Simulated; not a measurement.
A structure of WSe2 on MoSe2 (MoSe2 trigonal-prismatic (1H); WSe2 trigonal-prismatic (1H); the planes next to the gap being Se below and Se above; layers strained to one cell) off equilibrium:

```xyz
6
Lattice="3.2823 0.0000 0.0000 -1.6411 2.8425 0.0000 0.0000 0.0000 27.8000" Properties=species:S:1:pos:R:3 pbc="T T T"
Se     1.6411     0.9475     9.0000
Mo     0.0000     1.8950    10.6700
Se     1.6411     0.9475    12.3400
Se     1.6411     0.9475    15.4400
W      0.0000     0.0000    17.1200
Se     1.6411     0.9475    18.8000
```

Computed with PBE (plane waves to 420 eV, PAW) without a dispersion term, so the van der Waals attraction between the layers is missing from the forces. Scalar-relativistic, without spin–orbit coupling; the runs are not spin-polarised. Its k-point mesh 12×12×1, Fermi–Dirac width 0.01 eV. A dipole correction is on.

Task: What forces act on the atoms (eV/Å, in the order given)?

Result: 
```json
[
 {"atom": "Se1", "Fx": "0.000", "Fy": "0.000", "Fz": "-0.199"},
 {"atom": "Mo2", "Fx": "0.000", "Fy": "0.000", "Fz": "-0.144"},
 {"atom": "Se3", "Fx": "0.000", "Fy": "0.000", "Fz": "-0.465"},
 {"atom": "Se4", "Fx": "0.000", "Fy": "0.000", "Fz": "0.431"},
 {"atom": "W5", "Fx": "0.000", "Fy": "0.000", "Fz": "0.153"},
 {"atom": "Se6", "Fx": "0.000", "Fy": "0.000", "Fz": "0.224"}
]
```
